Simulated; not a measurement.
## A computed series for GaN: response to strain

The reference is GaN in the zinc blende structure (space group F-43m, No. 216; a = 4.549 Å). Axes: x, y, z lie along the cube axes.

Strains are applied to the cell and any free atomic positions relax; under biaxial strain the out-of-plane vector relaxes too.

The values are results of an electronic-structure code, PBE, PAW, cutoff 420 eV, scalar-relativistic without spin-orbit coupling, not measurements.

```json
[
 {"biaxial strain, plane normal [001], relaxed out of plane (%)": "0", "out-of-plane strain (%)": "0.00"},
 {"biaxial strain, plane normal [001], relaxed out of plane (%)": "0.5", "out-of-plane strain (%)": "-0.52"},
 {"biaxial strain, plane normal [001], relaxed out of plane (%)": "1", "out-of-plane strain (%)": "-1.05"},
 {"biaxial strain, plane normal [001], relaxed out of plane (%)": "1.5", "out-of-plane strain (%)": "-1.58"},
 {"biaxial strain, plane normal [001], relaxed out of plane (%)": "2", "out-of-plane strain (%)": "?"},
 {"biaxial strain, plane normal [001], relaxed out of plane (%)": "2.5", "out-of-plane strain (%)": "-2.67"},
 {"biaxial strain, plane normal [001], relaxed out of plane (%)": "3", "out-of-plane strain (%)": "-3.22"}
]
```

Q: Fit ε⊥ = −νε + γε² (strains in %) to the rows shown and predict the withheld row.

A: Least squares on the printed values gives ν = 1.04 (the biaxial Poisson response) and γ = -0.013 (largest residual 0.00 %); this predicts -2.12 %, and the run gives -2.12 %, in agreement.

No phonon test of stability was made. This is not the structure that GaN has at room temperature and ambient pressure.
